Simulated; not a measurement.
Cells marked so need not be the phases stable at ambient conditions, and some may be hypothetical.

No gap correction and no spin-orbit coupling; mid-gap values are interpolated between computed energies.

A. InP (P6_3mc, wurtzite, not sure to be the ambient phase, 4 atoms a cell, 25.7 Å³ an atom), along the normal of (110)
B. BaF2 (Fm-3m, fluorite, 3 atoms a cell, 20.1 Å³ an atom), along the normal of (001)
C. GaN (F-43m, zinc blende, 2 atoms a cell, 11.4 Å³ an atom), along the normal of (001)
D. In₂Si₂O₇ (Fd-3m, not sure to be the ambient phase, 22 atoms a cell, 9.9 Å³ an atom, -9 GPa at this level), along the normal of (111)
E. SiC (F-43m, zinc blende, 2 atoms a cell, 10.3 Å³ an atom), along the normal of (111)

### Question
Rank these by mid-gap decay constant of the slowest evanescent state (lowest first), as r2SCAN run with an electronic-structure code gives it.

### Answer
A (0.08 1/Å), C (0.15 1/Å), E (0.20 1/Å), D (0.24 1/Å), B (0.55 1/Å)
